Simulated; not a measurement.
Cubic perovskite KMgF3 was calculated with PBE0 (PAW).

Run with plane-wave cutoff 460 eV, 6×6×6 k mesh, Fermi–Dirac smearing 0.01 eV, scalar-relativistic PAW data made under PBE.

Pressure at four volumes; x = ln(V/12.813 Å³). One pressure is withheld.

```csv
V (Å³/atom),x,P (GPa)
12.172,-0.0513,4.37
12.813,0.0000,0.14
13.063,0.0193,-1.22
13.453,0.0487,?
```

Pass a parabola P(x) through the three rows shown, estimate the bulk modulus and its pressure derivative near zero pressure, and predict the withheld pressure.

Slopes between the rows: (0.14 − (4.37))/(0.0000 − (-0.0513)) = -82.46 and (-1.22 − (0.14))/(0.0193 − (0.0000)) = -70.47 GPa. Their difference over the span 0.0706 is c = 11.99/0.0706 = 169.8 GPa, so P(x) = 4.37 + (-82.46)(x − (-0.0513)) + 169.8 (x − (-0.0513))(x − (0.0000)). At the middle row B = −dP/dx = −[-82.46 + 169.8 × 0.0513] = 73.7 GPa, and B′ = dB/dP = 2c/B = 4.6. At x = 0.0487 the parabola gives -3.05 GPa; the run gives -3.07 GPa. The Birch–Murnaghan fit to the energies at six volumes, these four among them, has B0 = 72.8 GPa and B′ = 4.4.

Measured, for comparison: bulk modulus 75.1 GPa (room temperature, not corrected to a static lattice, sources range from 71.2 to 75.1; as tabulated in Vaitheeswaran et al. (2007), arXiv:cond-mat/0703621). Computed less measured: bulk modulus -3.1 % (inside the range of the sources held).

Note: the cell was held cubic, as KMgF3 is in experiment, so symmetry fixes all atomic positions and only the volume varies.
